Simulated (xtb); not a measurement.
xtb 6.7.1, GFN1-xTB: Cc1c(F)c(F)c(-c2c(F)c(F)c(-c3c(F)c(F)c(-c4c(F)c(F)c(-c5c(F)c(F)c(C(C)(C)C)c(F)c5F)c(F)c4F)c(F)c3F)c(F)c2F)c(F)c1F, 67 atoms. The geometry is a generated start, not checked to be a minimum at this level.

```
Property                                                                                                        Value
------------------------  -------------------------------------------------------------------------------------------
method                                                                                                       GFN1-xTB
--acc                                                                                                     1 (default)
--etemp (K)                                                                                             300 (default)
detailed input (--input)  none: ANC optimiser, Lindh (1995) Hessian, microcycle=20, maxdispl=1.0, hlow=0.01 (default)
basis functions                                                                                                   244
valence electrons                                                                                                 292
```

The structure is relaxed from this start with --opt LEVEL for the levels crude, sloppy, loose, lax, normal, tight, vtight, extreme, once each. Up to the end of the extreme run atoms move by at most 0.38 Å along an axis.

Problem. Choose the cheapest level whose final energy lies within 20 meV of that of extreme.

Solution. sloppy: 14 cycles against 44, ending 1.8 meV above.

| level | cycles | energy above the extreme run (meV) | gradient norm (eV/Å) |
|---|---|---|---|
| crude | 4 | 40 | 0.15 |
| sloppy | 14 | 1.8 | 0.060 |
| loose | 14 | 1.8 | 0.060 |
| lax | 15 | 1.5 | 0.051 |
| normal | 19 | 0.59 | 0.032 |
| tight | 25 | 0.26 | 0.010 |
| vtight | 43 | under 0.01 | 0.0028 |
| extreme | 44 | — | 0.0019 |
